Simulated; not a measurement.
The reference is GaCo in the CsCl type structure (space group Pm-3m, No. 221; a = 2.882 Å; not spin-polarised; relaxed with 0.1 eV smearing). Axes: x, y, z lie along the cube axes.

Computed with PBE, PAW, 420 eV (no spin-orbit coupling).

One thing is altered: tensor shear ε_xz = −2.38 % (engineering shear γ = -0.0476), atoms relaxed at fixed cell.

### Question
Predict the stress tensor and what it implies for the stiffness.

### Answer
Stress of the strained cell less that of the base (GPa, compression positive):
```
    0.5     0.0     5.0
    0.0     0.6     0.0
    5.0     0.0     0.5
```

Then −Δσ/γ with γ = 2ε = -0.0476 gives secant stiffness values (nonlinear terms included at this strain): C55 ≈ 106 GPa.

As a check, the harmonic strain energy −½ V₀ Δσ:ε is 9.0 meV/atom; the computed energy rise is 9.0 meV/atom.

No phonon test of stability was made. The final runs are not spin-polarised.
